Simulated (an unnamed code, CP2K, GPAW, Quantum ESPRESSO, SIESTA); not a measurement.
## GeTe (R3m, 2 atoms in the cell) computed with different codes at matched settings

Relaxation of cell and atoms.

```yaml
crystal:
  lattice:
    - [2.05428, 1.18604, 3.60839]
    - [-2.05428, 1.18604, 3.60839]
    - [0.00000, -2.37208, 3.60839]
  atoms:
    - { symbol: Ge, position: [0.99223, 0.99223, 0.99223] }
    - { symbol: Te, position: [0.52878, 0.52878, 0.52878] }
```

Shared settings, as the unnamed code writes them: kpoints.mp_grid.grid = 10 10 10; scf.occupations.method = fixed. Potentials and cutoffs stand in the table.

| code | model | final volume (Å³/atom) | gap on the mesh (eV) | cutoff |
|---|---|---|---|---|
| SIESTA | GGA PBE, numerical atomic orbitals TZP, PseudoDojo PBE standard norm-conserving potentials (rewritten from UPF to PSML) | 27.66 | 0.601 | grid 350 Ry |
| CP2K | PBE, GPW, DZVP-MOLOPT-SR-GTH basis, GTH-PBE potentials (GTH_POTENTIALS) | 28.66 | 0.666 | grid 400 Ry |
| Quantum ESPRESSO | PBE, PSlibrary PAW (PBE) pseudopotentials | 28.14 | 0.621 | 40 Ry |
| GPAW | PBE, GPAW PAW datasets PBE (gpaw-data 1.0.1) | 28.11 | 0.617 | 550 eV |
| unnamed code | PBE, PAW files | 28.16 | 0.624 | default |

Gaps are read on the mesh.

On the unnamed code's run: spin-orbit coupling is off.

The spread over the programs that give each value: final volume within 1.00 Å³/atom; gap on the mesh within 0.065 eV.

SIESTA and CP2K use small atom-centred bases, whose incompleteness enters pressures, forces and empty levels differently from a plane-wave cutoff. The programs treat the finite-basis stress differently while the cell relaxes: the unnamed code adds an estimate of it.

The starting cell comes from a database of computed structures (which also holds hypothetical and non-ambient phases and stackings), without a prior relaxation at this level. Its lattice was rescaled by a random factor within 2.5 % of one.

Keys are those of the unnamed code.
